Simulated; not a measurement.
```xyz
18
Lattice="4.6764 0.0000 0.0000 -2.3382 4.0499 0.0000 0.0000 0.0000 34.4615" Properties=species:S:1:pos:R:3 pbc="T T T"
Cd     0.0000     0.0000     0.0028
Te     0.0000     0.0000     2.8740
Cd     0.0000     5.3998     3.8312
Te     0.0000     5.3998     6.6962
Cd     0.0000     2.6999     7.6570
Te     0.0000     2.6999    10.5286
Cd     0.0000     5.3998    11.4900
Te     0.0000     5.3998    14.3611
Cd     0.0000     2.6999    15.3183
Te     0.0000     2.6999    18.1834
Cd     0.0000     0.0000    19.1441
Te     0.0000     0.0000    22.0158
Cd     0.0000     2.6999    22.9772
Te     0.0000     2.6999    25.8483
Cd     0.0000     0.0000    26.8055
Te     0.0000     0.0000    29.6705
Cd     0.0000     5.3998    30.6313
Te     0.0000     5.3998    33.5030
```

Method: PBE (plane waves to 420 eV, PAW). Scalar-relativistic, without spin–orbit coupling; with elements this heavy it can move edges by tenths of an eV. Its k-point mesh 9×9×2, Fermi–Dirac width 0.01 eV.

Task: Which polytype is this, and how does it compare with the cubic form?

Result: CdTe 9R (hch), stacking ACBCBABAC, hexagonality 67 %, space group R3m (a stacking that need not occur in nature); +2.5 meV/atom against 3C, layer spacing over a = 0.8188 (ideal 0.8165), PBE gap 0.60 eV.
